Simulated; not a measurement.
Structure of amorphous Zr₄₀O₈₀ (periodic cell):

```xyz
120
Lattice="11.4141 0.1297 -0.0646 0.1297 11.3852 0.0568 -0.0646 0.0568 11.3874" Properties=species:S:1:pos:R:3 pbc="T T T"
Zr    10.0620     2.4231     0.0575
Zr     8.3170    11.2180     9.1558
Zr     2.5411     8.7506     7.8685
Zr     6.0064     0.9271     4.6459
Zr     2.1433    10.8334    10.3651
Zr     1.3355     0.8623     2.4170
Zr     2.0540     2.5901     5.1216
Zr     3.4334    10.1593     4.8490
Zr     9.8560     5.8558    10.8235
Zr     8.5550     5.9586     6.2311
Zr     7.9753     8.5570     0.3687
Zr     4.2632     2.6906     1.7301
Zr    10.5960    10.6464     0.3471
Zr     6.5733     8.3629     3.5604
Zr     7.3802     0.5906     1.0232
Zr     5.2253     7.2200     6.5134
Zr    10.1560     7.2669     2.6499
Zr     4.8089     7.5855     0.7356
Zr     6.6763     6.3373     9.4612
Zr     3.7165     1.2761     7.8125
Zr     5.3577    10.0057     9.3648
Zr     8.6287     2.5175     6.3907
Zr     9.4416    11.1561     3.5169
Zr     0.5465     1.8761     8.9839
Zr     0.2484     8.5899     5.1151
Zr     7.0190     4.4188     0.7123
Zr     0.1561     0.1522     6.5308
Zr     0.9747     5.9457     7.9794
Zr    11.3940     5.2823     5.0154
Zr     1.2341     4.4173     1.9979
Zr     2.7478     7.2750     3.4011
Zr     4.3180    10.5234     1.7066
Zr     3.6669     4.5672     7.2412
Zr     6.3048     2.6238     9.5100
Zr     6.1581     4.3507     4.0819
Zr     1.1954     7.3992     0.0725
Zr     3.6969     4.7853    10.4909
Zr     9.6850     3.2619     3.1656
Zr    10.0751     8.3662     8.5267
Zr     8.1153     9.7793     6.2677
O      2.2063     4.6197     8.9931
O      2.5836     5.2618     3.1978
O      2.7764     6.7207     7.3405
O      6.8778     2.8089     5.2163
O      9.0950     1.6158     1.8523
O      7.0389     9.9611     8.1373
O      1.7894     9.9756     6.3434
O      5.4184     4.3112     2.1293
O      0.8446     9.5024     0.1656
O      5.1098     7.0273     2.6876
O      9.0759     8.0193     6.8354
O      4.1021     9.9379    11.0517
O     10.1312     7.5473     0.5401
O      6.9227     6.6216     7.4498
O      1.8025     9.1345     3.9607
O     10.4144    10.5098     5.3972
O      3.1766    11.3238     3.2285
O      2.9977     6.6343    11.2952
O      5.3756     0.7205     9.0071
O      7.8755     6.3442     0.1154
O      4.7941     5.3089     5.7235
O      8.8629     6.8529     9.2547
O      7.8440     1.7507     8.4178
O      2.0140     8.6772     9.7158
O      8.1585     7.7148     2.3436
O      8.1506     9.6709     4.2135
O      2.5175     0.2772     0.8296
O      2.4483     2.5572     2.9056
O      4.5520     3.1271     8.5487
O      1.0202     7.1510     2.0838
O      1.1375     0.7995     4.6775
O      5.3899     5.8287    11.2993
O      6.4645     8.6106     5.6748
O      1.6790     4.4259     6.3056
O     10.7504     5.2451     2.8398
O     10.4976     1.8415     7.2551
O      0.1550     0.8333    10.9339
O      5.2641    10.1342     3.6978
O     11.4259     2.7441     1.6612
O     11.1861    11.3102     2.2460
O      7.5411     0.4298     5.9626
O      7.1227     6.1141     4.7115
O      9.4470     4.2132     5.0552
O      9.3785     9.4903    10.2967
O      1.6773     1.6425     7.0626
O      7.7997     4.0808     2.7544
O     10.7003     5.6022     6.9768
O      9.2472     4.2201     0.5789
O      9.0921     0.7161    10.7725
O      8.1717     4.2380     7.2191
O     10.7655     3.4001     9.8140
O      3.9194     8.1271     5.0529
O      1.2289     6.8075     4.8886
O      3.4155    10.6331     8.5717
O      9.6083    10.3562     7.8467
O      2.7717     3.8145     0.6639
O      6.2036     8.1904    10.4249
O      4.9769     2.3956     3.6723
O      2.4621     1.4737     9.5596
O      7.3917     2.3701     0.0201
O      0.4083     3.3697     4.2075
O      7.1906     4.4338     9.8722
O      0.4252     5.3510     0.3089
O     11.4170     6.9340     9.5893
O      3.7911     2.7740     6.2117
O      5.2857     0.8765     1.2798
O      8.8391    10.2723     1.4630
O      7.0123    10.6851    10.7804
O      4.3458     0.1860     5.9531
O      3.3401     8.6164     1.7948
O      0.4245     8.0384     7.4058
O      9.5588     1.6520     4.4563
O      6.1682     9.1297     1.4901
O     10.0471     6.9165     4.7412
O      4.8012     5.6766     8.7076
O      5.0415     3.3044    11.1651
O      0.6923    11.1804     8.6713
O      4.6396     8.5052     8.0068
O     10.6205     9.0461     3.3166
O      7.2579     0.5013     3.1038
```

All values below come from PBE, scalar-relativistic without spin-orbit coupling (plane waves to 420 eV, PAW).

It comes from a melt-quench run on a machine-learned potential (CHGNet), relaxed afterwards by DFT. O atoms were pushed apart under 1.9 Å during the dynamics, to hinder bonds among them. The hot cell started wider than the set density and was brought back towards it in steps. It is the lowest in DFT energy of 4 quenches. It is a model cell: composition and starting density were chosen by hand, and all elements were melted together. No dispersion term was used. Its density started from a set value of 5.47 and ended at 5.53 g/cm³. The simulated quench (nominally 120 K/ps over its main leg) is rapid and tends to freeze in more defects than a deposited or slowly cooled glass has. Values belong to this one cell and scatter from quench to quench. Volume and shape were free in the relaxation.

Neighbours within Zr-Zr 3.41 Å, Zr-O 2.86 Å, O-O 1.58 Å count as bonded. Two cations that share two anions don't count as bonded, nor two that share one unless they lie closer than Zr-Zr 3.32 Å.

**Question.** Give the coordination numbers, mean bond lengths and angles.

**Answer.** 
- Mean coordination of Zr by anions: 6.83 (14 with 6, 19 with 7, 7 with 8)
- Mean coordination of O: 3.41 (2 with 2, 43 with 3, 35 with 4)
- Mean Zr-O bond: 2.194 Å (spread 0.157 Å, 273 counted)
- Bond angle at Zr: mean 101.4°, spread 29.7°
- Bond angle at O: mean 112.0°, spread 18.2°

**Question.** List the pairs of like atoms that count as bonded by the rules above.

**Answer.** There are none by these rules.
